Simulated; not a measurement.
Base system: Mg₂Sn (space group Fm-3m, No. 225; a = 6.746 Å).

Perturbation: a hydrostatic pressure of 30 GPa.

Levels (PAW): PBEsol (420 eV, without spin-orbit coupling); r2SCAN (500 eV, without spin-orbit coupling).

The geometry is relaxed with PBEsol.

| Item | Result |
|---|---|
| PBEsol pressure | 30.0 GPa |

**Question.** How does going to r2SCAN change the pressure?

**Answer.** The pressure grows by 2.3 GPa (30.0 GPa → 32.3 GPa).

Single points use the geometry relaxed with PBEsol. Their cutoffs differ, which shifts pressures a little. Load acts through the strain it causes; cell and atoms are relaxed under it. Whether these cells are dynamically stable was not tested. Competing high-pressure phases were not computed.
